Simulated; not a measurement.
**Response to strain in AlSb**

Consider AlSb in the zinc blende structure (space group F-43m, No. 216; a = 6.1772 Å). Axes: x, y, z lie along the cube axes.

Strains are applied to the cell and any free atomic positions relax; under biaxial strain the out-of-plane vector relaxes too.

Method: r2SCAN, no spin-orbit coupling.

Notes on the quantities. in-plane stress: mean in-plane stress (compression positive).

```tsv
case	band gap	smallest direct gap	in-plane stress	out-of-plane strain
base	1.51 eV	2.03 eV	–	–
biaxial strain +0.66 %, plane normal [001], relaxed out of plane	1.41 eV	1.93 eV	-0.6 GPa	-0.62 %
biaxial strain −1.59 %, plane normal [110], relaxed out of plane	1.24 eV	2.08 eV	+1.9 GPa	+1.04 %
biaxial strain +0.63 %, plane normal [111], relaxed out of plane	1.46 eV	1.90 eV	-0.8 GPa	-0.32 %
```

Spin-orbit coupling, missing from the scalar runs, can matter with Sb. Stability against distortions was not tested.
